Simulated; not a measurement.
Start from C in the diamond structure (space group Fd-3m, No. 227).

```
C
1.0
    0.00000     1.78581     1.78581
    1.78581     0.00000     1.78581
    1.78581     1.78581     0.00000
C
2
Direct
  0.50000   0.50000   0.50000
  0.75000   0.75000   0.75000
```

Cartesian axes are those of the cell as printed.

Computed with DFT with PBE, PAW potentials and a 420 eV plane-wave cutoff, no SOC, earlier PAW set.

It is then changed as follows: strain tensor (xx, yy, zz, yz, xz, xy) = (+0.66, −1.38, −0.33, −0.84, +0.12, −0.25) %; the atoms relax in the strained cell.

Question: Predict the new energy relative to the base and stress.

Answer: The energy goes up by 7.5 meV/atom; the stress (xx, yy, zz, yz, xz, xy; compression positive) amounts to (-4.83, 14.50, 4.88, 9.78, -1.25, 2.79) GPa.

Whether these cells are dynamically stable was not tested.
